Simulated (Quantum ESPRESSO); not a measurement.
**Predicting one run from its neighbours: the energy against the cutoff, ZrC (I4mm, 2 atoms in the cell)**

```xyz
2
Lattice="1.6667 -1.6667 2.3571 1.6667 1.6667 2.3571 -1.6667 -1.6667 2.3571" Properties=species:S:1:pos:R:3 pbc="T T T"
Zr     0.0354    -0.0354     0.0000
C      0.0000    -3.3334     2.3571
```

Level of theory: PBE, PseudoDojo standard norm-conserving (PBE) pseudopotentials (plane waves; Quantum ESPRESSO).

Base settings: ecutwfc = 85 Ry; occupations = smearing; smearing = fd; degauss = 0.0073499 Ry; potentials = {Zr: Zr.upf, C: C.upf}; K_POINTS = automatic 5 5 5 0 0 0; conv_thr = 1e-10 Ry; mixing_beta = 0.3.

The last step of the ladder, which sets the zero, is ecutwfc = 204 Ry.

The starting cell has typed, rounded lattice constants, without a prior relaxation at this level. Its lattice was rescaled by up to half a per cent. One atom was moved a little off its site on purpose. Without a gap this mesh is coarse (it stands for a supercell whose shortest vector is 17 Å).

An empirical form for the window shown: the miss falls exponentially with the largest wave vector, which goes as √cutoff: ln(ΔF) = a + b·√cutoff.

| ecutwfc | √cutoff (√Ry) | F less the last step's (meV/atom) | ln of it |
|---|---|---|---|
| 42 Ry | 6.481 | 383.02 | 5.948 |
| 47 Ry | 6.856 | 177.87 | 5.181 |
| 51 Ry | 7.141 | ? | ? |
| 59 Ry | 7.681 | 26.90 | 3.292 |
| 68 Ry | 8.246 | 6.59 | 1.886 |

Task: Fit the line to the 4 rows given and predict the withheld one.

Result: Means: x̄ = 7.3160, ȳ = 4.0768. Σ(x − x̄)(y − ȳ) = -4.394 and Σ(x − x̄)² = 1.907, so b = -2.304 and a = ȳ − b·x̄ = 20.933; ΔF halves for each 0.30 in √cutoff. The largest residual of the fitted rows is 0.056. At x = 7.141 the line gives 4.480, that is 88.2 meV/atom. The run gave 96.26 meV/atom, a miss of 8.06 meV/atom (8 %). The table is a window of a longer ladder. The rows were chosen because the form fits them, the withheld one included, so this shows the method and is no test of the form.

Left out of this page: 10 runs of the series outside the window shown, repeating another row's setting, or not comparable.
